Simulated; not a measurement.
Starting structure for Au on the 1x1 (0001) surface of corundum (cut with top plane Al), one in a 1x1 cell, started at the site 'hollow Al-O-O-O over O at depth 2.3 Å #2'.

Host crystal: corundum, with a band gap (PBE, scalar-relativistic without spin-orbit coupling).

```yaml
crystal:
  lattice:
    - [4.80875, 0.00000, 0.00000]
    - [-2.40438, 4.16450, 0.00000]
    - [0.00000, 0.00000, 27.50000]
  atoms:
    - { symbol: Al, position: [0.66667, 0.33333, 0.37743] }
    - { symbol: O, position: [0.65631, 0.68187, 0.38078] }
    - { symbol: O, position: [0.31813, 0.97443, 0.38078] }
    - { symbol: O, position: [0.02557, 0.34369, 0.38078] }
    - { symbol: Al, position: [0.00000, 0.00000, 0.41229] }
    - { symbol: Al, position: [0.33333, 0.66667, 0.42276] }
    - { symbol: O, position: [0.31288, 0.31024, 0.45957] }
    - { symbol: O, position: [0.99736, 0.68712, 0.45957] }
    - { symbol: O, position: [0.68976, 0.00264, 0.45957] }
    - { symbol: Al, position: [0.66667, 0.33333, 0.49258] }
    - { symbol: Al, position: [0.00000, 0.00000, 0.50742] }
    - { symbol: O, position: [0.97691, 0.33070, 0.54043] }
    - { symbol: O, position: [0.66930, 0.64621, 0.54043] }
    - { symbol: O, position: [0.35379, 0.02309, 0.54043] }
    - { symbol: Al, position: [0.33333, 0.66667, 0.57724] }
    - { symbol: Al, position: [0.66667, 0.33333, 0.58771] }
    - { symbol: O, position: [0.64110, 0.98964, 0.61922] }
    - { symbol: O, position: [0.34854, 0.35890, 0.61922] }
    - { symbol: O, position: [0.01036, 0.65146, 0.61922] }
    - { symbol: Al, position: [0.00000, 0.00000, 0.62257] }
    - { symbol: Au, position: [0.33821, 0.02931, 0.69966] }
```

The numbers are results of PBE (plane waves to 420 eV, PAW), not measurements.

Set-up: 21 atoms, 6.7 Å thick at the start under the adsorbate (thin: gaps and levels are the slab's own); mesh 6x6x1; 0.01 eV smearing; dipole correction on; 9 atoms held, the rest relaxed; no symmetry held; spin-polarised, no spin-orbit, no U, no dispersion correction. Held atoms (counted from 1): 1, 2, 3, 4, 5, 6, 7, 8, 9.

Q: Which atoms move most when this structure relaxes, how far, and what energy is gained?

A: the energy falls by 0.38 eV. The run ends with a moment of 0.0 μB a cell, a value that depends on the mesh. At the end it is bonded to Al. In PBE it is, or lies within 0.03 eV of, the lowest of the starts that converged. Moves over a fifth of the largest (Å, atoms counted from 1):

```tsv
atom	Δx	Δy	Δz
Au21	-0.68	-1.22	0.24
Al20	-0.04	0.02	0.29
```

Path of the relaxation:

| step | E − E_final (eV) | largest force component (eV/Å) |
|---|---|---|
| 1 | 0.382 | 1.392 |
| 3 | 0.081 | 0.233 |
| 4 | 0.060 | 0.122 |
| 6 | 0.045 | 0.099 |
| 7 | 0.034 | 0.099 |
| 9 | 0.010 | 0.053 |
| 10 | 0.003 | 0.085 |
| 13 | 0.000 | 0.025 |
